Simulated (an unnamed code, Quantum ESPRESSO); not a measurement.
An unnamed-code input for a self-consistent single point of LuAl2Pd5 (I4/mmm, 8 atoms in the cell) (DFT, PBEsol, plane waves, PAW files made with PBE):

Unnamed-code input:
```yaml
# LuAl2Pd5
crystal:
  lattice:
    - [-2.087637, 2.087637, 7.581680]
    - [2.087637, -2.087637, 7.581680]
    - [2.087637, 2.087637, -7.581680]
  atoms:
    - { symbol: Lu, position: [0.000000, 0.000000, 0.000000] }
    - { symbol: Al, position: [0.253150, 0.253150, 0.000000] }
    - { symbol: Al, position: [0.746850, 0.746850, 0.000000] }
    - { symbol: Pd, position: [0.642590, 0.142590, 0.500000] }
    - { symbol: Pd, position: [0.357410, 0.857410, 0.500000] }
    - { symbol: Pd, position: [0.142590, 0.642590, 0.500000] }
    - { symbol: Pd, position: [0.857410, 0.357410, 0.500000] }
    - { symbol: Pd, position: [0.500000, 0.500000, 0.000000] }
kpoints:
  mp_grid: { grid: [5, 5, 5] }
hamiltonian:
  xc: pbesol
  pseudopotentials: { paw: { folder: ./paw }, kind: paw }
scf:
  occupations: { method: gaussian, width: 0.272 }
output:
  forces: true
  eigenvalues: true
  stress: true
```

**Question.** Translate this input to Quantum ESPRESSO.

**Answer.** This is the input that was run; spellings and numerical settings could be chosen otherwise.

```fortran
&CONTROL
 calculation = 'scf',
 prefix = 'LuAl2Pd5',
 outdir = './tmp',
 pseudo_dir = './',
 tprnfor = .true.,
 tstress = .true.,
/
&SYSTEM
 ibrav = 0,
 nat = 8,
 ntyp = 3,
 ecutwfc = 50,
 ecutrho = 600,
 occupations = 'smearing',
 smearing = 'gaussian',
 degauss = 0.019992,
 input_dft = 'pbesol',
/
&ELECTRONS
 conv_thr = 1.0d-10,
 mixing_beta = 0.3,
/
ATOMIC_SPECIES
Lu   174.9668  Lu.pbe-spdn-rrkjus_psl.1.0.0.UPF
Al    26.9815  Al.pbe-n-rrkjus_psl.1.0.0.UPF
Pd   106.4200  Pd.pbe-n-rrkjus_psl.1.0.0.UPF
CELL_PARAMETERS {angstrom}
  -2.08763700     2.08763700     7.58168000
   2.08763700    -2.08763700     7.58168000
   2.08763700     2.08763700    -7.58168000
ATOMIC_POSITIONS {alat}
Lu    0.00000000    0.00000000    0.00000000
Al    0.00000000    0.00000000    0.47179123
Al    0.00000000    0.00000000    1.39189130
Pd    0.00000000    0.25658513    0.26574249
Pd    0.25658513    0.00000000    0.66609878
Pd    0.25658513    0.00000000    0.26574249
Pd    0.00000000    0.25658513    0.66609878
Pd    0.00000000    0.00000000    0.93184127
K_POINTS {automatic}
5 5 5  0 0 0
```

Basis, cutoffs, solver keys and any potentials are the target program's own. This input uses DFT, PBEsol, plane waves, PSlibrary ultrasoft (PBE) pseudopotentials.

The starting cell comes from a database of computed structures (which also holds hypothetical and non-ambient phases and stackings), without a prior relaxation at this level. Its lattice was rescaled by a random factor within 2.5 % of one.
